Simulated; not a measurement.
Base system: Nb in the bcc (W type) structure (space group Im-3m, No. 229; a = 3.310 Å).

The other end (x = 1) is Y in the bcc (W type) structure (space group Im-3m, No. 229; a hypothetical phase, not in the database extracts checked): 33.00 Å³/atom, gap zero; this end may not be an ambient phase.

Calculations: PBE/PAW, without spin-orbit coupling.

Y replaces a fraction x of Nb; each row is one arrangement (x, atoms in the cell, starting space group or random), fully relaxed.

One change was made to it. Results:

The mixing energy comes out as +0.20 eV/atom (to 0.01 eV only: unlike meshes or grids) (against an end that may be hypothetical); the deviation of the volume from the linear (Vegard-type) interpolation comes out as -6.4 %; the shortest interatomic distance rises by 0.511 Å (2.866 Å → 3.377 Å).

Q: What was done to the base?
(A) x(Y) = 0.5, 2 atoms, Cmmm
(B) x(Y) = 0.667, 3 atoms, P-3m1
(C) x(Y) = 0.75, 4 atoms, Immm
(D) x(Y) = 0.75, 4 atoms, Cmmm

A: C, x(Y) = 0.75, 4 atoms, Immm. For comparison, the deviation of the volume from the linear in the other runs: x(Y) = 0.5, 2 atoms, Cmmm gives -8.9 %; x(Y) = 0.667, 3 atoms, P-3m1 gives -8.0 %; x(Y) = 0.75, 4 atoms, Cmmm gives -4.1 %.

These are small ordered cells, not random alloys; other orderings at the same x differ. Whether these cells are dynamically stable was not tested. The final runs are not spin-polarised. An odd electron count without spin: Y2Nb. Y and Y2Nb have a high density of states at the Fermi level and may be magnetic at this level. Under x(Y) = 0.75, 4 atoms, Immm the cell changed shape so far that it is another structure.
